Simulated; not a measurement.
A calculation on InSe (P-6m2, No. 187; cell taken from a computed entry) returned lattice constant a 4.008 Å, lattice parameter c 16.870 Å, cohesive energy 3.35 eV/atom.

Which level of theory produced these numbers?
(A) r²SCAN
(B) PBEsol
(C) PBE
(D) LDA

B, PBEsol

The others give: r²SCAN 4.043 Å, 17.393 Å, 3.14 eV/atom; PBE 4.087 Å, 18.640 Å, 2.99 eV/atom; LDA 3.972 Å, 16.270 Å, 3.78 eV/atom.

Unless a cell is named, each level is at its own relaxed cell (LDA 27.79, PBE 33.71, PBEsol 29.34, r²SCAN 30.78 Å³/atom).

Caveats: LDA has no dispersion term either, though it tends to give short spacings of layers, chains or molecules (LDA); the cell comes from a level without a dispersion term, which matters for the spacing of layers, chains or molecules (r²SCAN, PBE, PBEsol); the relaxation could not lower the start's symmetry, so the cell can be a saddle point above a distorted one (r²SCAN, PBE, LDA, PBEsol). The program's density-functional and Hartree–Fock values are scalar-relativistic unless marked +SOC, with PAW data made under PBE.
